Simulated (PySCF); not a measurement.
PySCF 2.14.0, MP2 (frozen core)/def2-svp: CC1(C)C[SiH2]C=C1[SiH3], 22 atoms. The geometry is a generated start, not checked to be a minimum at this level.

task: mp2
basis: def2-svp
two-electron scheme: exact four-centre integrals
frozen core: true
mf.init_guess: minao (default)
mf.DIIS: CDIIS (default)
mf.diis_space: 8 (default)
mf.conv_tol: 1e-09 (default)
basis functions (reference run): 190

On 4 threads, 1 BLAS thread. Build: conda-forge: OpenMP (GNU), OpenBLAS with its own threads, libcint, Libxc. Single runs; times are not shown.

Values of mol.max_memory tried: 8000 MB, 4000 MB, 2000 MB, 1000 MB, 500 MB, 300 MB, 200 MB.

Problem. How low can the memory setting go, and what changes on the way?

Solution. It runs down to 200 MB, the lowest tried, with the same result. At 8000 MB: SCF integrals in memory, transformation in memory. From 1000 MB down: direct SCF, transformation through a file.

```json
[
 {"mol.max_memory": "8000 MB", "path": "SCF integrals in memory, transformation in memory", "peak memory": "1.9 GiB"},
 {"mol.max_memory": "4000 MB", "path": "SCF integrals in memory, transformation in memory", "peak memory": "1.9 GiB"},
 {"mol.max_memory": "2000 MB", "path": "SCF integrals in memory, transformation in memory", "peak memory": "1.9 GiB"},
 {"mol.max_memory": "1000 MB", "path": "direct SCF, transformation through a file", "peak memory": "1.4 GiB"},
 {"mol.max_memory": "500 MB", "path": "direct SCF, transformation through a file", "peak memory": "1.4 GiB"},
 {"mol.max_memory": "300 MB", "path": "direct SCF, transformation through a file", "peak memory": "1.4 GiB"},
 {"mol.max_memory": "200 MB", "path": "direct SCF, transformation through a file", "peak memory": "1.4 GiB"}
]
```

Peak memory is the kernel's count for the largest process, libraries included and scratch files not. The peak passes the setting at 2000 MB, 1000 MB, 500 MB, 300 MB, 200 MB: it is no hard cap. MP2's transformation through a file may take 2000 MB even at lower settings.
